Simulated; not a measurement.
Checking a run of the unnamed code on YbBi₂IO₄ (P4/mmm, 8 atoms in the cell). The aim is a self-consistent single point with DFT, PBEsol, plane waves, default PAW files made with PBE.

Cell that was meant: a = 3.9339 Å, b = 3.9339 Å, c = 9.6931 Å, α = 90.00°, β = 90.00°, γ = 90.00°.

Part of the input:

```yaml
crystal:
  lattice:
    - [2.081730, 0.000000, 0.000000]
    - [0.000000, 2.081730, 0.000000]
    - [0.000000, 0.000000, 5.129383]
  atoms:
    - { symbol: I, position: [0.000000, 0.000000, 0.500000] }
    - { symbol: Yb, position: [0.000000, 0.000000, 0.000000], spin: 1.0 }
```

Output (repeated stretches shortened):

```
WARN basis.ecutwfc = 420 eV, the default
   [... lines left out ...]
PAW frozen core: O, regenerated for the run's functional, and the local potential with it
Initial density: superposition of atomic densities (chi_scale 0.1, normalization cell, long waves kept (reshape's long-wave potential 0.67 eV rms))
Starting moments: Σ|m| = 1 μB on 1 of 8 sites
Initial wavefunctions: pseudopotential atomic-orbital guess
Eigensolver: davidson
Functional: x = pbesol(κ = 0.804, μ = 0.12345679012345678), c = pbesol(β = 0.046)
SCF iter   1: F=—  HF=-47163.374160 eV  |F-HF|=—  |Δ(HF+E_count)|=         —  Δρ=1.22e0 (↑8.18e-1 ↓1.22e0)  dr2=7.97e2  dr2_m=1.11e1  M=2.798 μB ∫|m|=2.811 μB  β_m=0.30  ethr=3.10e-3  ⟨swp⟩=42.4  Hψ=12423  notcnv=0
Mixer restart at iter 1: flushing history
all-band conjugate gradients solve this SCF's bands
preconditioner: auto → Kerker (q_TF=auto, 3.476 Å⁻¹)
   [... lines left out ...]
SCF iter  21: F=—  HF=-47118.083542 eV  |F-HF|=—  |Δ(HF+E_count)|=   1.17e-8  S|Δr|=    0.00e0  Δρ=1.70e-5 (↑1.70e-5 ↓1.68e-5)  dr2=3.22e-7  dr2_m=2.82e-11  M=0.000 μB ∫|m|=0.000 μB  β_m=0.78  ethr=7.13e-10  ⟨swp⟩=9.2  Hψ=3320  notcnv=0  defer=48
SCF iter  22: F=-47118.083542 eV  HF=-47118.083542 eV  |F-HF|=3.18e-8  |Δ(HF+E_count)|=   1.36e-8  S|Δr|=    0.00e0  Δρ=2.88e-6 (↑2.83e-6 ↓2.88e-6)  dr2=3.56e-9  dr2_m=1.21e-11  M=0.000 μB ∫|m|=0.000 μB  ethr=1.05e-10  ⟨swp⟩=101.7  Hψ=27669  notcnv=0
SCF 1 converged in 22 iterations: F = -47118.083542 eV  dr2 = 3.56e-9
WARN: the starting moments were not kept: the SCF closed with an absolute magnetisation of 2.5e-6 μB, where they sum to 1 μB in size (1 site) …
   [... lines left out ...]
Absolute magnetization: 0.0000 μB (∫|ρ↑−ρ↓|, with the PAW one-centre terms)
Free energy (F): -47118.083542 eV
Fermi energy:    91.437463 eV
   [... lines left out ...]
  atom   8  O      0.00000000     0.00000000   -42.20176263
--- Stress (GPa, compression-positive) ---
     9653.531373       0.000000      -0.000000
        0.000000    9653.531373       0.000000
       -0.000000       0.000000    8763.588058
  P = ⅓ Tr σ = 9356.8836 GPa (93568.836 kbar)
  The stress holds the Pulay correction. Without it, at fixed plane waves, as pw.x and ABINIT print it: P = 9312.7417 GPa
```

Task: Is anything amiss in this input, and did it matter?

Result: The run is not sound. The fault is this: lattice multiplied by the bohr radius once too often. 1 bohr is 0.529 Å, so a mix-up scales every length by 1.89 or 0.529 and the volume by 6.75 or 0.148. To fix it, give the lengths in the unit that the key or card expects. The run converged in 22 iterations without an error; against the sound input the free energy goes up by 90.2 eV/atom, the pressure goes from -4.96 to 9357 GPa, the largest force goes from 0.871 to 257.3 eV/Å and the size of the net moment goes from 0.14 to 0.00 μB/atom.

The sound input it was made from differs as follows (other fixes are possible):
```diff
-    - [2.081730, 0.000000, 0.000000]
-    - [0.000000, 2.081730, 0.000000]
-    - [0.000000, 0.000000, 5.129383]
+    - [3.933900, 0.000000, 0.000000]
+    - [0.000000, 3.933900, 0.000000]
+    - [0.000000, 0.000000, 9.693130]
```

With that input, the run converged in 26 iterations: free energy E − TS (on the zero of these files) -47839.9228 eV; Fermi level (on the code's own zero) 9.57 eV; pressure -4.96 GPa; largest force (vector length) 0.871 eV/Å; size of the cell's spin moment 1.13 μB (DFT, PBEsol, plane waves, default PAW files made with PBE).

On the sound input: the starting cell comes from a database of published, mostly measured structures (it also holds non-ambient and calculated ones), without a prior relaxation at this level. Its lattice was rescaled by a random factor within 2.5 % of one. With one magnetic atom in the cell only a parallel order is possible. With U or open f shells several self-consistent states can exist. The f electrons are in the valence without U or exact exchange, which can misplace them near the Fermi level. Spin-orbit terms, which matter for f shells, are left out. With a pressure of about -5 GPa the cell is away from its equilibrium volume at this level. The unnamed code's pressure includes its estimate of the finite-basis (Pulay) stress. Without a gap this mesh is coarse (it stands for a supercell whose shortest vector is 12 Å).

Keys are those of the unnamed code.
